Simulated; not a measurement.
# Unnamed-code run on Mg2NF (Imm2, 8 atoms in the cell): self-consistent single point

Method of the run: LDA (PW92), default PAW files made with PBE (plane waves; the unnamed code).

This input was run:

Unnamed-code input:
```yaml
crystal:
  lattice:
    - [-2.09356200, 2.09356200, 5.04545600]
    - [2.09356200, -2.09356200, 5.04545600]
    - [2.09356200, 2.09356200, -5.04545600]
  atoms:
    - { symbol: Mg, position: [0.21731500, 0.21731500, 0.00000000] }
    - { symbol: Mg, position: [0.96236000, 0.46236000, 0.50000000] }
    - { symbol: Mg, position: [0.53764000, 0.03764000, 0.50000000] }
    - { symbol: Mg, position: [0.78764000, 0.78764000, 0.00000000] }
    - { symbol: N, position: [0.00000000, 0.00000000, 0.00000000] }
    - { symbol: N, position: [0.75000000, 0.25000000, 0.50000000] }
    - { symbol: F, position: [0.50000000, 0.50000000, 0.00000000] }
    - { symbol: F, position: [0.25000000, 0.75000000, 0.50000000] }
basis:
  ecutwfc: 420.0
kpoints:
  mp_grid: { grid: [7, 7, 7] }
hamiltonian:
  xc: lda
  pseudopotentials: { kind: paw }
scf:
  occupations: { method: fermi_dirac, width: 0.02 }
output:
  forces: true
  eigenvalues: true
  stress: true
```

Log, with long lists cut:

```
WARN dft: RAYON_NUM_THREADS=1 ignored (pool sized by the plan → 1); use --threads N
Pseudopotentials: kind: paw
Pseudopotential: Mg, paw, valence charge 10
Pseudopotential: N, paw, valence charge 5
Pseudopotential: F, paw, valence charge 7
Crystal: 8 atoms, lattice volume = 88.457 Å³
Basis set: ecut = 420 eV, 1677 PW (Γ)
Bands: 40, of which v1, the nominal top of the filled ones, is band 32 counted from 1 (31 counted from 0)
Symmetry: 4 space group operations
Space group: Imm2 (ITA 44), of the structure as read, at distance tolerance 4.5e-5 Å
k-points: 64 of 343 (time reversal used)
PAW frozen core: Mg, regenerated for the run's functional, and the local potential with it
PAW frozen core: N, regenerated for the run's functional, and the local potential with it
PAW frozen core: F, regenerated for the run's functional, and the local potential with it
Initial density: superposition of atomic densities (neutral atoms: chi_scale 0, normalization atom), corrected by the library's trained network
Initial wavefunctions: pseudopotential atomic-orbital guess
Eigensolver: davidson
Functional: x = slater, c = lda
SCF iter   1: F=—  HF=-9951.461170 eV  |F-HF|=—  |Δ(HF+E_count)|=         —  Δρ=1.47e-2  dr2=1.36e-1  ethr=1.77e-3  ⟨swp⟩=6.5  Hψ=11317  notcnv=0  defer=1
all-band conjugate gradients solve this SCF's bands
preconditioner: auto → Resta (q_TF=auto, 2.585 Å⁻¹)
SCF iter   2: F=—  HF=-9951.409748 eV  |F-HF|=—  |Δ(HF+E_count)|=   5.14e-2  Δρ=4.04e-3  dr2=5.60e-3  ethr=2.13e-4  ⟨swp⟩=2.0  Hψ=4463  notcnv=0  defer=143
SCF iter   3: F=—  HF=-9951.407151 eV  |F-HF|=—  |Δ(HF+E_count)|=   2.60e-3  Δρ=1.56e-3  dr2=1.48e-3  ethr=8.76e-6  ⟨swp⟩=2.3  Hψ=4738  notcnv=0  defer=144
SCF iter   4: F=—  HF=-9951.406723 eV  |F-HF|=—  |Δ(HF+E_count)|=   4.28e-4  Δρ=5.49e-4  dr2=1.88e-4  ethr=2.32e-6  ⟨swp⟩=2.0  Hψ=2807  notcnv=0  defer=144
SCF iter   5: F=—  HF=-9951.406681 eV  |F-HF|=—  |Δ(HF+E_count)|=   4.26e-5  Δρ=1.92e-4  dr2=2.92e-5  ethr=2.94e-7  ⟨swp⟩=2.0  Hψ=3313  notcnv=0  defer=144
SCF iter   6: F=—  HF=-9951.406672 eV  |F-HF|=—  |Δ(HF+E_count)|=   8.44e-6  Δρ=5.00e-5  dr2=1.32e-6  ethr=4.56e-8  ⟨swp⟩=2.0  Hψ=3356  notcnv=0  defer=144
SCF iter   7: F=-9951.406672 eV  HF=-9951.406672 eV  |F-HF|=1.69e-8  |Δ(HF+E_count)|=   2.82e-8  Δρ=5.67e-6  dr2=3.03e-8  ethr=1.56e-10  ⟨swp⟩=7.9  Hψ=12265  notcnv=0
SCF 1 converged in 7 iterations: F = -9951.406672 eV  dr2 = 3.03e-8
SCF converged after 7 iterations
Free energy (F): -9951.406672 eV
Harris-Foulkes:  -9951.406672 eV  (|F-HF|=1.69e-8)
Internal energy: -9951.406672 eV  (E = F + TS)
E sigma→0 (E₀):  -9951.406672 eV
Fermi energy:    8.345040 eV
--- Per-component energies (eV) ---
  E_band       = -1323.264649
  E_kinetic    = 983.249530
  E_local      = -7144.380002  (includes V_loc(G=0)·N_el)
  E_nonlocal   = 628.004995
  E_hartree    = 2502.576463
  E_xc         = -395.570446
  E_vxc        = -510.897484  (∫ρ·V_xc dr)
  E_paw        = -1693.915772  (= ΣΔE_a)
  E_vpaw       = -284.394453  (= ΣTr[D̂ρ^β])
  E_aug_tail   = 0.004306  (compensation charges beyond the density's cutoff)
  E_ewald      = -4832.364254
  E_core_change = 0.988509  (= ΣΔE_core)
  E_smearing   = -0.000000  (= −TS)
  E_closure    = 0.000000  (closes the sum)
  Σ components = -9951.406672   (vs F -9951.406672, Δ=0.00e0)
--- Forces (eV/Å), atoms counted from 1 ---
  atom   1  Mg     0.00000000     0.00000000    -0.39852237
  atom   2  Mg     0.00000000     0.00000000     0.06301129
  atom   3  Mg     0.00000000     0.00000000     0.12800262
  atom   4  Mg     0.00000000     0.00000000     0.03953454
  atom   5  N      0.00000000     0.00000000     0.06251318
  atom   6  N      0.00000000     0.00000000     0.09995437
  atom   7  F      0.00000000     0.00000000    -0.03701229
  atom   8  F      0.00000000     0.00000000     0.04252363
  max |Σ_I F_I| component: 4.96e-6 eV/Å
--- Stress (GPa, compression-positive) ---
       -5.423728       0.000000       0.000000
        0.000000      -5.618607       0.000000
        0.000000       0.000000      -4.913263
  P = ⅓ Tr σ = -5.3185 GPa (-53.185 kbar)
  The stress holds the Pulay correction. Without it, at fixed plane waves, as pw.x and ABINIT print it: P = -5.9515 GPa
--- Band table (eV; the first three rows and the last of 64) ---
  k-point 0: bands = ["-65.7756", "-65.7351", "-65.6991", "-65.6877", "-33.2793", "-33.2415", "-33.2300", "-33.2049", "-33.1945", "-33.1859", "-33.1404", "-33.1338", "-33.1300", "-33.1068", "-33.0443", "-33.0393", "-16.7828", "-16.6176", "-5.0217", [...]
  k-point 1: bands = ["-65.7755", "-65.7350", "-65.6991", "-65.6878", "-33.2802", "-33.2420", "-33.2293", "-33.2065", "-33.1944", "-33.1849", "-33.1489", "-33.1370", "-33.1230", "-33.1019", "-33.0475", "-33.0388", "-16.7596", "-16.6120", "-4.9705", [...]
  k-point 2: bands = ["-65.7754", "-65.7349", "-65.6991", "-65.6881", "-33.2851", "-33.2393", "-33.2289", "-33.2147", "-33.1897", "-33.1827", "-33.1606", "-33.1428", "-33.1151", "-33.0915", "-33.0568", "-33.0348", "-16.7043", "-16.6029", "-4.7818", [...]
  k-point 63: bands = ["-65.7756", "-65.7350", "-65.6992", "-65.6877", "-33.2801", "-33.2415", "-33.2285", "-33.2048", "-33.1952", "-33.1845", "-33.1445", "-33.1334", "-33.1332", "-33.1012", "-33.0459", "-33.0398", "-16.7072", "-16.6782", "-4.6197", [...]
```

The run converged in 7 iterations.

The starting cell comes from a database of computed structures (which also holds hypothetical and non-ambient phases and stackings), without a prior relaxation at this level. Its lattice was rescaled by up to half a per cent. One atom was moved a little off its site on purpose. With a pressure of about -5 GPa the cell is away from its equilibrium volume at this level. The unnamed code's pressure includes its estimate of the finite-basis (Pulay) stress. Without the estimate this run gives -5.95 GPa.
